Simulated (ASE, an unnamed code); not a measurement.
A thermal frame of HfB2 (AlB2 type), cell Hf36B72, started from the crystal [in the CHGNet run: it stayed crystalline; mean temperature 306 K (target 300 K); density 11.00 g/cm³], from MD with the machine-learned potential CHGNet 0.3.0 in ASE at 300 K. These are PBEsol (plane waves, PAW; the unnamed code) values and carry that method's errors.

- plane-wave cutoff = 420 eV
- k-points = one point, (1/4, 1/4, 1/4)
- Fermi-Dirac width = 0.086 eV
- spin = not polarised; no spin-orbit coupling

A check of the k-sampling: on the last frame of the same run a denser mesh moved the PBE forces by 0.064 eV/Å rms, the static pressure by 0.02 GPa and the free energy by 1 meV/atom. CHGNet's forces on these frames are only 0.47 times the DFT ones, so the atoms are displaced more than DFT's own dynamics would at this temperature.

```
CELL_PARAMETERS angstrom
      9.47748     0.00000     0.00000
      0.00000    10.94576     0.00000
      0.00000     0.00000    10.48745
ATOMIC_POSITIONS crystal
  Hf 0.99811 0.02304 0.00887
  B  0.18530 0.09403 0.17568
  B  0.99322 0.18698 0.17952
  Hf 0.17775 0.26339 0.00899
  B  0.00470 0.34427 0.18707
  B  0.16266 0.42679 0.17327
  Hf 0.99489 0.01248 0.32264
  B  0.16821 0.07875 0.50267
  B  0.01786 0.17660 0.49691
  Hf 0.18110 0.25485 0.34055
  B  0.01037 0.33813 0.50310
  B  0.17525 0.42902 0.50589
  Hf 0.00151 0.00174 0.67148
  B  0.17131 0.09843 0.83537
  B  0.00331 0.17870 0.84253
  Hf 0.18050 0.25985 0.67727
  B  0.00035 0.34124 0.83380
  B  0.16778 0.42805 0.83287
  Hf 0.00516 0.50740 0.00037
  B  0.16162 0.59292 0.17067
  B  0.99619 0.68044 0.16602
  Hf 0.16737 0.75563 0.99601
  B  0.00986 0.84489 0.16635
  B  0.17982 0.93872 0.16169
  Hf 0.00937 0.51239 0.34028
  B  0.17910 0.59562 0.50629
  B  0.00686 0.68161 0.49707
  Hf 0.17285 0.75932 0.32665
  B  0.99921 0.84779 0.48759
  B  0.18047 0.91644 0.49178
  Hf 0.00779 0.50710 0.66570
  B  0.17599 0.59093 0.81725
  B  0.01220 0.68013 0.82339
  Hf 0.17522 0.76006 0.66614
  B  0.01617 0.85281 0.83293
  B  0.17797 0.93154 0.83971
  Hf 0.34162 0.01292 0.99944
  B  0.50478 0.09402 0.16653
  B  0.34206 0.17216 0.17827
  Hf 0.51111 0.25919 0.98298
  B  0.33089 0.33729 0.16693
  B  0.50334 0.41964 0.16368
  Hf 0.34301 0.00023 0.33605
  B  0.50073 0.08774 0.50481
  B  0.33000 0.17429 0.50329
  Hf 0.50495 0.25405 0.34009
  B  0.34009 0.35114 0.50159
  B  0.50337 0.42641 0.50342
  Hf 0.35081 0.01115 0.66927
  B  0.50373 0.09661 0.84412
  B  0.33778 0.18660 0.83900
  Hf 0.48909 0.25297 0.66987
  B  0.33295 0.34789 0.84341
  B  0.50616 0.43092 0.82449
  Hf 0.34112 0.50061 0.00427
  B  0.50898 0.59215 0.16679
  B  0.33445 0.67180 0.16221
  Hf 0.50986 0.76061 0.99448
  B  0.33924 0.84066 0.15770
  B  0.50466 0.92438 0.17022
  Hf 0.33193 0.50700 0.31834
  B  0.50590 0.59258 0.49433
  B  0.33464 0.67844 0.48898
  Hf 0.50550 0.75205 0.33276
  B  0.33990 0.83831 0.48931
  B  0.51196 0.92810 0.50288
  Hf 0.34236 0.50668 0.66376
  B  0.51267 0.59315 0.83323
  B  0.33703 0.67818 0.83216
  Hf 0.52360 0.76620 0.66267
  B  0.34087 0.84200 0.83019
  B  0.51574 0.92448 0.82747
  Hf 0.67298 0.00916 0.00094
  B  0.83126 0.09796 0.16799
  B  0.66870 0.17939 0.16441
  Hf 0.84256 0.27520 0.00107
  B  0.66624 0.34330 0.16898
  B  0.84652 0.43412 0.17708
  Hf 0.67259 0.01020 0.32631
  B  0.83068 0.09241 0.49185
  B  0.66500 0.17310 0.50360
  Hf 0.82632 0.27277 0.33083
  B  0.66861 0.35212 0.50727
  B  0.83473 0.43009 0.49951
  Hf 0.67174 0.00968 0.66601
  B  0.84098 0.10033 0.85422
  B  0.66808 0.17551 0.83716
  Hf 0.83338 0.25528 0.66118
  B  0.67392 0.34034 0.82288
  B  0.83196 0.42894 0.84238
  Hf 0.67229 0.51773 0.99917
  B  0.84378 0.59294 0.16460
  B  0.67207 0.67332 0.15971
  Hf 0.84470 0.76024 0.00326
  B  0.66904 0.85036 0.17057
  B  0.83927 0.93765 0.16809
  Hf 0.66787 0.51260 0.33176
  B  0.84605 0.59141 0.51436
  B  0.67816 0.67562 0.48678
  Hf 0.84465 0.75382 0.33458
  B  0.67923 0.84437 0.49258
  B  0.84210 0.93044 0.49696
  Hf 0.66579 0.51190 0.66146
  B  0.84085 0.58844 0.84268
  B  0.67563 0.67594 0.83658
  Hf 0.84210 0.75771 0.67583
  B  0.67499 0.84847 0.82260
  B  0.84645 0.92507 0.84374
```

### Question
Give the forces on all atoms (eV/Å), the static pressure (no kinetic part).

### Answer

| atom | Fx Fy Fz |
|---|---|
| Hf1 | 1.793 -1.535 -0.424 |
| B2 | -1.685 0.237 -0.516 |
| B3 | 1.226 -0.897 -0.971 |
| Hf4 | -1.528 -0.710 -0.760 |
| B5 | -0.285 0.465 -1.559 |
| B6 | 0.961 -0.428 -0.359 |
| Hf7 | 2.111 0.014 1.993 |
| B8 | 0.622 1.451 -0.191 |
| B9 | -1.761 -0.668 0.599 |
| Hf10 | -1.629 0.907 -0.524 |
| B11 | -0.267 0.597 -0.057 |
| B12 | -0.166 -0.345 -0.516 |
| Hf13 | 0.865 2.099 -0.892 |
| B14 | 0.091 -0.451 0.515 |
| B15 | 0.394 0.134 -0.644 |
| Hf16 | -2.127 -0.279 -1.731 |
| B17 | 0.375 0.689 0.070 |
| B18 | 0.477 -0.183 0.211 |
| Hf19 | 0.399 0.731 0.130 |
| B20 | 0.750 -0.001 -0.744 |
| B21 | 1.808 -0.362 -0.033 |
| Hf22 | 1.095 0.811 0.418 |
| B23 | -0.622 0.698 -0.226 |
| B24 | -0.698 -2.380 0.361 |
| Hf25 | -0.702 -0.165 -0.050 |
| B26 | -1.117 -0.168 -0.929 |
| B27 | 0.260 -0.650 0.535 |
| Hf28 | -0.049 0.046 0.172 |
| B29 | 1.333 -0.738 1.255 |
| B30 | -1.383 1.152 0.768 |
| Hf31 | -0.419 0.169 0.363 |
| B32 | -0.362 0.487 1.726 |
| B33 | -0.310 -0.778 1.240 |
| Hf34 | 0.200 0.475 -0.507 |
| B35 | -1.017 -1.419 0.547 |
| B36 | -0.022 -0.080 -0.567 |
| Hf37 | -0.149 -0.330 0.197 |
| B38 | 0.052 -0.092 0.070 |
| B39 | 0.184 0.645 -1.076 |
| Hf40 | -0.690 1.181 3.703 |
| B41 | 1.173 0.588 0.543 |
| B42 | 0.098 0.669 0.182 |
| Hf43 | -0.436 1.475 -0.414 |
| B44 | 0.361 0.982 -0.592 |
| B45 | 1.061 -0.589 0.012 |
| Hf46 | -0.240 1.028 -0.661 |
| B47 | -0.542 -1.415 -0.123 |
| B48 | 0.252 0.240 -0.635 |
| Hf49 | -2.323 -0.795 0.043 |
| B50 | 0.216 -0.897 -1.493 |
| B51 | -0.207 -1.687 -0.005 |
| Hf52 | 3.014 1.536 -0.440 |
| B53 | 0.609 -0.089 -1.202 |
| B54 | 0.187 -0.764 0.873 |
| Hf55 | -0.495 2.006 -0.675 |
| B56 | -0.907 -0.279 -0.503 |
| B57 | 0.498 0.602 -0.072 |
| Hf58 | -0.636 -0.110 0.566 |
| B59 | -0.146 0.171 0.626 |
| B60 | 0.096 0.131 -0.650 |
| Hf61 | 1.426 0.314 2.596 |
| B62 | -0.403 0.180 0.360 |
| B63 | 1.297 -0.750 0.869 |
| Hf64 | 0.175 1.378 -0.673 |
| B65 | 0.497 0.170 1.111 |
| B66 | -0.269 -0.938 -0.780 |
| Hf67 | -0.361 1.367 0.627 |
| B68 | -1.104 0.411 -0.175 |
| B69 | 0.920 -0.504 -0.239 |
| Hf70 | -2.547 -1.449 -0.019 |
| B71 | 0.211 0.263 0.206 |
| B72 | -1.314 0.582 0.898 |
| Hf73 | -0.090 0.433 0.184 |
| B74 | 0.425 0.732 -0.056 |
| B75 | -0.005 -0.056 0.119 |
| Hf76 | -1.020 -2.113 0.969 |
| B77 | 0.224 0.296 -0.449 |
| B78 | -0.876 -0.685 -0.967 |
| Hf79 | -0.536 0.083 1.431 |
| B80 | 0.903 0.526 0.645 |
| B81 | 0.504 0.576 -0.432 |
| Hf82 | 1.393 -2.136 1.572 |
| B83 | -0.255 -1.488 -0.860 |
| B84 | 0.743 -0.631 0.385 |
| Hf85 | 0.887 0.391 0.220 |
| B86 | -0.701 -0.752 -2.110 |
| B87 | 1.301 0.216 -0.692 |
| Hf88 | 0.894 0.573 0.993 |
| B89 | -0.771 0.600 0.811 |
| B90 | 1.013 -0.522 -1.596 |
| Hf91 | -0.226 -1.708 0.420 |
| B92 | -1.115 0.395 0.534 |
| B93 | 0.381 0.845 0.780 |
| Hf94 | -0.864 0.414 -0.744 |
| B95 | 0.663 -1.371 -0.735 |
| B96 | -0.366 -1.741 -0.375 |
| Hf97 | 0.472 -0.603 0.071 |
| B98 | -0.825 0.656 -1.562 |
| B99 | -0.221 0.150 1.600 |
| Hf100 | -1.157 1.442 -0.831 |
| B101 | -0.467 -0.161 0.435 |
| B102 | -0.522 -0.452 -0.072 |
| Hf103 | 1.324 -0.086 0.985 |
| B104 | -0.037 1.356 -1.108 |
| B105 | 0.250 0.273 -0.586 |
| Hf106 | 0.159 0.459 -1.815 |
| B107 | 0.786 -0.827 1.744 |
| B108 | -0.438 0.765 -0.667 |
static pressure (no kinetic part): -5.73 GPa
